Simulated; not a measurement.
A 48-atom cell of Ni on the Ru site in hcp Ru, charge 0, off equilibrium (a step of a relaxation). Computed with PBE, PAW (plane waves to 420 eV). 4×4×4 shifted k-points, no spin polarisation. The relaxation began from host sites. No random moves were made, so the cell's Pmm2 symmetry is held. The orthorhombic cell breaks the site's threefold axis, so neighbours of Ni that are equivalent in a large crystal can feel different forces here.

```
48
Lattice="8.164 0.000 0.000 0.000 9.427 0.000 0.000 0.000 8.586" Properties=species:S:1:pos:R:3 pbc="T T T"
Ni     0.000     1.571     1.073
Ru     0.000     3.143     3.220
Ru     1.361     0.786     3.220
Ru     1.361     3.928     1.073
Ru     0.000     1.571     5.366
Ru     0.000     3.143     7.513
Ru     1.361     0.786     7.513
Ru     1.361     3.928     5.366
Ru     0.000     6.284     1.073
Ru     0.000     7.856     3.220
Ru     1.361     5.500     3.220
Ru     1.361     8.641     1.073
Ru     0.000     6.284     5.366
Ru     0.000     7.856     7.513
Ru     1.361     5.500     7.513
Ru     1.361     8.641     5.366
Ru     2.721     1.571     1.073
Ru     2.721     3.143     3.220
Ru     4.082     0.786     3.220
Ru     4.082     3.928     1.073
Ru     2.721     1.571     5.366
Ru     2.721     3.143     7.513
Ru     4.082     0.786     7.513
Ru     4.082     3.928     5.366
Ru     2.721     6.284     1.073
Ru     2.721     7.856     3.220
Ru     4.082     5.500     3.220
Ru     4.082     8.641     1.073
Ru     2.721     6.284     5.366
Ru     2.721     7.856     7.513
Ru     4.082     5.500     7.513
Ru     4.082     8.641     5.366
Ru     5.443     1.571     1.073
Ru     5.443     3.143     3.220
Ru     6.803     0.786     3.220
Ru     6.803     3.928     1.073
Ru     5.443     1.571     5.366
Ru     5.443     3.143     7.513
Ru     6.803     0.786     7.513
Ru     6.803     3.928     5.366
Ru     5.443     6.284     1.073
Ru     5.443     7.856     3.220
Ru     6.803     5.500     3.220
Ru     6.803     8.641     1.073
Ru     5.443     6.284     5.366
Ru     5.443     7.856     7.513
Ru     6.803     5.500     7.513
Ru     6.803     8.641     5.366
```

Question: Which atoms (counted from 1) feel the largest forces, and how much energy is released by the end of this relaxation?

Answer: 
```tsv
atom	Fx	Fy	Fz	size (eV/Å)
Ru2	0.00	-0.27	0.04	0.27
Ru6	0.00	-0.27	-0.04	0.27
```
That these two stand out is an effect of the cell's shape: around a lone Ni atom in hcp Ru, all six nearest neighbours in the layers above and below are equivalent.

Relaxation lowers the energy by 0.025 eV.
